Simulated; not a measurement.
Start of a relaxation of tetragonal HfO2 with Nb and N, 48 sites, prepared with a machine-learned potential:

```yaml
crystal:
  lattice:
    - [7.20873, 7.20873, 0.00000]
    - [-7.20873, 7.20873, 0.00000]
    - [0.00000, 0.00000, 5.26406]
  atoms:
    - { symbol: Nb, position: [0.24327, 0.49327, 0.52664] }
    - { symbol: Hf, position: [0.48560, 0.73560, 0.47732] }
    - { symbol: Hf, position: [0.24346, 0.99973, 0.52956] }
    - { symbol: Hf, position: [0.49271, 0.23569, 0.46880] }
    - { symbol: Hf, position: [0.74973, 0.49346, 0.52956] }
    - { symbol: Hf, position: [0.98569, 0.74271, 0.46880] }
    - { symbol: Hf, position: [0.74230, 0.99230, 0.52853] }
    - { symbol: Hf, position: [0.98883, 0.23883, 0.47481] }
    - { symbol: Hf, position: [0.99200, 0.49440, 0.00374] }
    - { symbol: Hf, position: [0.24393, 0.74436, 0.98491] }
    - { symbol: Hf, position: [0.98668, 0.99228, 0.01377] }
    - { symbol: Hf, position: [0.24440, 0.24200, 0.00374] }
    - { symbol: Hf, position: [0.49435, 0.49393, 0.98491] }
    - { symbol: Hf, position: [0.74107, 0.73631, 0.00068] }
    - { symbol: Hf, position: [0.48631, 0.99107, 0.00068] }
    - { symbol: Hf, position: [0.74228, 0.23668, 0.01377] }
    - { symbol: N, position: [0.13715, 0.38715, 0.33368] }
    - { symbol: O, position: [0.35559, 0.60559, 0.29123] }
    - { symbol: O, position: [0.11116, 0.89055, 0.34077] }
    - { symbol: O, position: [0.35895, 0.10958, 0.28391] }
    - { symbol: O, position: [0.64055, 0.36116, 0.34077] }
    - { symbol: O, position: [0.85958, 0.60895, 0.28391] }
    - { symbol: O, position: [0.62014, 0.87014, 0.34239] }
    - { symbol: O, position: [0.85916, 0.10916, 0.29523] }
    - { symbol: O, position: [0.16183, 0.41183, 0.85268] }
    - { symbol: O, position: [0.38113, 0.63113, 0.79735] }
    - { symbol: O, position: [0.14744, 0.90598, 0.84913] }
    - { symbol: O, position: [0.37934, 0.12850, 0.79055] }
    - { symbol: O, position: [0.65598, 0.39744, 0.84913] }
    - { symbol: O, position: [0.87850, 0.62934, 0.79055] }
    - { symbol: O, position: [0.64405, 0.89405, 0.84818] }
    - { symbol: O, position: [0.88039, 0.13039, 0.79885] }
    - { symbol: O, position: [0.09693, 0.64937, 0.16003] }
    - { symbol: O, position: [0.37572, 0.85443, 0.19206] }
    - { symbol: O, position: [0.10251, 0.13770, 0.18241] }
    - { symbol: O, position: [0.39937, 0.34693, 0.16003] }
    - { symbol: O, position: [0.60443, 0.62572, 0.19206] }
    - { symbol: O, position: [0.87167, 0.85685, 0.19325] }
    - { symbol: O, position: [0.60685, 0.12167, 0.19325] }
    - { symbol: O, position: [0.88770, 0.35251, 0.18241] }
    - { symbol: O, position: [0.13868, 0.64974, 0.65918] }
    - { symbol: O, position: [0.38757, 0.87987, 0.68879] }
    - { symbol: O, position: [0.13846, 0.15492, 0.68194] }
    - { symbol: O, position: [0.39974, 0.38868, 0.65918] }
    - { symbol: O, position: [0.62987, 0.63757, 0.68879] }
    - { symbol: O, position: [0.89013, 0.88190, 0.69307] }
    - { symbol: O, position: [0.63190, 0.14013, 0.69307] }
    - { symbol: O, position: [0.90492, 0.38846, 0.68194] }
```

These are PBE (plane waves to 420 eV, PAW) values and carry that method's errors. Scalar-relativistic, without spin–orbit coupling; the runs are not spin-polarised. Its k-point mesh 2×2×4, Fermi–Dirac width 0.01 eV.

Held fixed: nothing of the cell; free forces relaxed under 0.03 eV/Å.

What does it relax into, and how much energy is released?

The energy falls by 0.224 eV, and the end has space group Cm, which the start had and the run cannot lower.

```yaml
crystal:
  lattice:
    - [7.13955, 7.30386, -0.02069]
    - [-7.13955, 7.30386, -0.02069]
    - [0.00000, -0.01511, 5.31899]
  atoms:
    - { symbol: Nb, position: [0.24281, 0.49281, 0.51970] }
    - { symbol: Hf, position: [0.48311, 0.73311, 0.47680] }
    - { symbol: Hf, position: [0.24157, 0.00065, 0.52631] }
    - { symbol: Hf, position: [0.49485, 0.23436, 0.47091] }
    - { symbol: Hf, position: [0.75065, 0.49157, 0.52631] }
    - { symbol: Hf, position: [0.98436, 0.74485, 0.47091] }
    - { symbol: Hf, position: [0.74042, 0.99042, 0.52080] }
    - { symbol: Hf, position: [0.99301, 0.24301, 0.47202] }
    - { symbol: Hf, position: [0.99417, 0.49520, 0.00589] }
    - { symbol: Hf, position: [0.24359, 0.74487, 0.98192] }
    - { symbol: Hf, position: [0.98582, 0.99252, 0.01986] }
    - { symbol: Hf, position: [0.24520, 0.24417, 0.00589] }
    - { symbol: Hf, position: [0.49487, 0.49359, 0.98192] }
    - { symbol: Hf, position: [0.73823, 0.73643, 0.00689] }
    - { symbol: Hf, position: [0.48643, 0.98823, 0.00689] }
    - { symbol: Hf, position: [0.74252, 0.23582, 0.01986] }
    - { symbol: N, position: [0.13735, 0.38735, 0.32938] }
    - { symbol: O, position: [0.35355, 0.60355, 0.28802] }
    - { symbol: O, position: [0.10578, 0.89387, 0.34209] }
    - { symbol: O, position: [0.36189, 0.10972, 0.29370] }
    - { symbol: O, position: [0.64387, 0.35578, 0.34209] }
    - { symbol: O, position: [0.85972, 0.61189, 0.29370] }
    - { symbol: O, position: [0.61650, 0.86650, 0.33651] }
    - { symbol: O, position: [0.86211, 0.11211, 0.30715] }
    - { symbol: O, position: [0.16393, 0.41393, 0.84874] }
    - { symbol: O, position: [0.38075, 0.63075, 0.79342] }
    - { symbol: O, position: [0.14509, 0.90636, 0.84494] }
    - { symbol: O, position: [0.38133, 0.12698, 0.79777] }
    - { symbol: O, position: [0.65636, 0.39509, 0.84494] }
    - { symbol: O, position: [0.87698, 0.63133, 0.79777] }
    - { symbol: O, position: [0.64119, 0.89119, 0.84039] }
    - { symbol: O, position: [0.88396, 0.13396, 0.81020] }
    - { symbol: O, position: [0.09386, 0.65566, 0.15007] }
    - { symbol: O, position: [0.37188, 0.85442, 0.19213] }
    - { symbol: O, position: [0.10658, 0.13670, 0.18203] }
    - { symbol: O, position: [0.40566, 0.34386, 0.15007] }
    - { symbol: O, position: [0.60442, 0.62188, 0.19213] }
    - { symbol: O, position: [0.86550, 0.86095, 0.19712] }
    - { symbol: O, position: [0.61095, 0.11550, 0.19712] }
    - { symbol: O, position: [0.88670, 0.35658, 0.18203] }
    - { symbol: O, position: [0.13900, 0.64758, 0.65002] }
    - { symbol: O, position: [0.38434, 0.87769, 0.68914] }
    - { symbol: O, position: [0.14194, 0.15871, 0.68179] }
    - { symbol: O, position: [0.39758, 0.38900, 0.65002] }
    - { symbol: O, position: [0.62769, 0.63434, 0.68914] }
    - { symbol: O, position: [0.88905, 0.88420, 0.69584] }
    - { symbol: O, position: [0.63420, 0.13905, 0.69584] }
    - { symbol: O, position: [0.90871, 0.39194, 0.68179] }
```
